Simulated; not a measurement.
**Ni on the 1x1 (100) surface of monoclinic HfO2 (cut with top plane 2 O), one in a 1x1 cell, started at the site 'hollow O-O-O'**

Host crystal: monoclinic HfO2, with a band gap (PBE, scalar-relativistic without spin-orbit coupling).

All values below come from PBE (plane waves to 420 eV, PAW).

Slab: 25 atoms, 9.3 Å thick at the start under the adsorbate (thin: gaps and levels are the slab's own); k 4x4x1, smearing 0.01 eV, dipole-corrected; 12 atoms held, the rest relaxed; no symmetry held; spin-polarised, no spin-orbit, no U, no dispersion correction. The net starting moment vanished, but spin density of both signs remains (0.62 μB a cell in absolute value), so this is a broken-symmetry state and not a closed shell. At the end the only short contact of Ni is to one O. In PBE this state lies 0.04 eV over the lowest of the starts that converged ('hollow O-O-O over O at depth 6.8 Å').

adsorption energy against an atom of fcc Ni, ferromagnetic: 2.68 eV
gap of the slab on its k-mesh: 0.71 eV
highest filled level below the top vacuum level: 4.65 eV
change of the step from the bottom to the top vacuum level, against the clean slab: -0.92 eV
energy released by relaxation: 1.21 eV
height of the binding atom over the mean of the host atoms within 0.3 Å of the top one: 1.311 bohr
magnetic moment of the cell: 0.00 μB
nearest host atoms of the binding atom: O at 1.82 Å, Hf at 2.81 Å, O at 2.96 Å
largest move of a host atom: 0.30 Å
caution: the clean host was not checked against rearrangement in a larger or rattled cell
note: in the relaxation the adsorbate left its starting site by 0.8 Å
cost: around 100 core-minutes (rough)

A negative adsorption energy means that the adsorbate is more stable on the surface than in its reference.
